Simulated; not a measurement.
This concerns the formation energy of Nb2ZnC (P6₃/mmc) from the elements. Reaction: C (graphite) + Zn (hcp) + 2 Nb (bcc) → Nb2ZnC (P6₃/mmc). The sign is products less reactants. The value is per atom of the solid.

Nb2ZnC (P6₃/mmc), 8 atoms in the cell; this is a structure built by hand that this text hasn't matched to a measured one; spin state with PBE: run without spin, k-point mesh 18×18×4 on the run's own vectors.
```xyz
8
Lattice="3.1185 0.0000 0.0000 -1.5592 2.7007 0.0000 0.0000 0.0000 13.4945" Properties=species:S:1:pos:R:3 pbc="T T T"
Nb     1.5592     0.9002    12.2945
Nb     0.0000     1.8005     1.2000
Nb     0.0000     1.8005     5.5473
Nb     1.5592     0.9002     7.9473
Zn     1.5592     0.9002     3.3736
Zn     0.0000     1.8005    10.1209
C      0.0000     0.0000     0.0000
C      0.0000     0.0000     6.7473
```

C (graphite, P6₃/mmc), 4 atoms in the cell, k-point mesh 18×18×6 on the run's own vectors. Conventional cell: a = b = 2.4650 Å, c = 6.7419 Å, α = β = 90.00°, γ = 120.00°.

Zn (hcp, P6₃/mmc), 2 atoms in the cell, k-point mesh 30×30×12 on the run's own vectors. Conventional cell: a = 2.618 Å, b = 2.618 Å, c = 4.803 Å, α = 90.00°, β = 90.00°, γ = 120.00°.

Nb (bcc, Im-3m), 1 atom in the cell; spin state with PBE: run without spin, k-point mesh 26×26×26 on the run's own vectors. Conventional cell: a = 3.267 Å, b = 3.267 Å, c = 3.267 Å, α = 90.00°, β = 90.00°, γ = 90.00°.

Computed with an electronic-structure code (plane waves, PAW), the program's default PAW set, cutoff 420 eV, 500 eV for r2SCAN. The structures are at rest with PBE+D3(BJ); other levels are single points on them. Neutral cells; Fermi-Dirac smearing of at most 0.10 eV in the solids, energies taken to zero width. The lattices are those relaxed with PBE+D3(BJ), so at other levels the solids can be strained, which adds to the spread. A dispersion term (D3(BJ), or D4 for r2SCAN) was computed beside these levels and is taken off wherever the name lacks it. Nuclei at rest; no vibrational terms. The structures are the rest points that the relaxations reached, not proven lowest.

Estimate the value that PBE+D3(BJ) returns for this input.

-0.38 eV/atom, for C (graphite) + Zn (hcp) + 2 Nb (bcc) → Nb2ZnC (P6₃/mmc).

How does the value move with the functional?


```json
[
 {"Level": "r2SCAN", "value (eV/atom)": "-0.43", "less PBE+D3(BJ)": "-0.05"},
 {"Level": "r2SCAN+D4", "value (eV/atom)": "-0.44", "less PBE+D3(BJ)": "-0.06"}
]
```

The levels shown span 0.06 eV/atom, from r2SCAN+D4 (-0.44) to PBE+D3(BJ) (-0.38).

The program is a code for electronic structure.
